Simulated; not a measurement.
La₂O₃ (P-3m1), PBEsol, rigid bands run with an electronic-structure code: N_c = 2.02e20 cm⁻³ at 300 K and an electron conductivity mass of 2.35 mₑ along x (a = (3.91, 0.00, 0.00) Å; b = (-1.95, 3.38, 0.00) Å; c = (0.00, 0.00, 6.04) Å).

Task: For 1e17 electrons per cm³ at 300 K, place the Fermi level, estimate the Seebeck coefficient of a parabolic band with constant τ, and give mobility and conductivity for τ = 10 fs.

Result: The level lies k_BT ln(N_c/n) = 0.197 eV below the conduction-band minimum. S ≈ −(k_B/e)[ln(N_c/n) + 5/2] = -871 μV/K, against -891 μV/K from the full bands (mean over directions). μ = eτ/m = 7.48 cm²/(V·s) and σ = neμ = 0.120 S/cm. τ is assumed, not computed.

Band transport and this doping are assumed; polarons and phonon drag are left out. Spin-orbit coupling is left out.
